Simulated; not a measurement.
GaAs (Imm2), r2SCAN with spin-orbit coupling, rigid bands: Condition of this run: uniaxial stress along [110] of 3.6 GPa (compression positive) (the target of the relaxation). band gap 0.85 eV, N_c = 3.94e17 cm⁻³ and N_v = 4.05e18 cm⁻³ at 300 K, conductivity masses along x (a = (-0.04, 2.79, 2.87) Å; b = (2.79, -0.04, 2.87) Å; c = (2.75, 2.75, 0.00) Å) of 0.0647 mₑ (electrons) and 0.165 mₑ (holes). Take k_BT = 0.02585 eV.

Q: Find the intrinsic carrier density and the intrinsic Fermi level.

A: n_i = √(N_c N_v) exp(−E_g/2k_BT) = 1.26e18 × exp(−16.44) = 9.2e10 cm⁻³. The level lies (k_BT/2) ln(N_v/N_c) = 30 meV from mid-gap (positive towards the conduction band). Each 0.1 eV added to the gap lowers n_i by a factor of 6.9.

Q: What thermal injection velocity √(2k_BT/πm) limits a ballistic channel along the direction named?

A: 2.12e7 cm/s for electrons and 1.32e7 cm/s for holes, a ratio of √(m_h/m_e) = 1.60, for dilute carriers.

Rigid, parabolic bands with the computed gap; masses take one relaxation time for all states. Geometry: cell and atoms relaxed with PBEsol.
